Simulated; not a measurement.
Results of PBEsol-D3(BJ) (PAW) for rutile OsO2.

Run with plane-wave cutoff 520 eV, 12×12×18 k mesh (along the axes of the cell as run), Fermi–Dirac smearing 0.05 eV, no spin polarisation, scalar-relativistic PAW data made under PBE.

Energies at three volumes about the minimum:

```csv
V (Å³/atom),E − E_lowest (meV/atom)
10.205,4.17
10.413,0.00
10.621,3.87
```

**Question.** Fit a parabola by hand: where is the minimum, and what is the bulk modulus?

**Answer.** Slopes: (0.00 − 4.17)/(10.413 − 10.205) = -20.048 and (3.87 − 0.00)/(10.621 − 10.413) = 18.606 meV/Å³. Curvature E″ = 2 × (18.606 − (-20.048))/(10.621 − 10.205) = 185.837 meV/Å⁶. From the middle of the first interval, the slope vanishes at V0 = 10.3090 − (-20.048)/185.837 = 10.417 Å³/atom. B = V0 E″ = 10.417 × 185.837 meV/Å³ × 0.1602 GPa per meV/Å³ = 310 GPa. The full Birch–Murnaghan fit to all volumes gives V0 = 10.413 Å³/atom and B0 = 309 GPa.

Shape and atoms are relaxed at each volume.

Note: the run has no spin polarisation, so it can have missed a magnetic state; the bulk modulus comes from volumes at which shape and atoms were relaxed.
